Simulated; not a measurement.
Method: PBE (plane waves to 420 eV, PAW).

Electrostatic potential energy of an electron, averaged over planes parallel to the surface, in eV from the highest filled level, for a constructed model of the (111)A surface of zinc-blende InP, In-terminated, 2x2 P adatom at T4 (bottom of the slab: 3 H on 4 bottom sites):

```
z (Å)  V (eV)
-----  ------
3.95     4.56
4.24     4.56
4.52     4.56
4.80     4.56
5.08     4.56
5.37     4.56
5.65     4.56
5.93     4.56
6.21     4.56
6.50     4.55
6.78     4.55
7.06     4.52
7.34     4.48
7.62     4.36
7.91     4.10
8.19     3.33
8.47     2.42
8.75     1.91
9.04     0.16
9.32    -2.98
9.60    -6.39
9.88    -9.07
10.17   -9.92
10.45   -8.63
10.73   -6.56
11.01   -4.11
11.30   -0.90
11.58    1.73
11.86    2.76
12.14    2.53
12.43    0.61
12.71   -3.19
12.99   -6.70
13.27   -9.18
13.56   -9.61
13.84   -8.05
14.12   -6.42
14.40   -4.33
14.69   -1.32
14.97    1.49
15.25    2.71
15.53    2.67
15.81    1.06
16.10   -2.68
16.38   -6.64
16.66   -8.87
16.94   -9.29
17.23   -7.83
17.51   -6.07
17.79   -4.23
18.07   -1.90
18.36    0.66
18.64    2.33
18.92    2.41
19.20    1.12
19.49   -1.36
19.77   -5.10
20.05   -8.34
20.33   -9.27
20.62   -7.87
20.90   -5.35
21.18   -3.47
21.46   -2.18
21.75   -1.48
22.03   -0.78
22.31    0.53
22.59    2.30
22.87    3.67
23.16    4.31
23.44    4.62
23.72    4.77
24.00    4.84
24.29    4.88
24.57    4.90
24.85    4.90
25.13    4.91
25.42    4.91
25.70    4.91
25.98    4.91
26.26    4.91
```

Slab: 36 atoms, 14.0 Å thick at the start with caps and adatoms; k 3x3x1, smearing 0.025 eV, dipole-corrected; 8 atoms held, the rest relaxed; start symmetry kept, larger cells not searched; no spin, no spin-orbit, no U. In PBE it lies 0.12 eV a 1x1 cell over the lowest computed structure of the same composition (2x2 P adatom at H3).

**Question.** The surface cell has an area of 61.53 Å². What dipole along the normal does the step between the two vacuum levels imply?

**Answer.** the top vacuum level lies 0.35 eV above the bottom one; p = −ε₀ A ΔV (ε₀ = 0.005526 e/(V·Å)) gives -0.12 e·Å a cell.
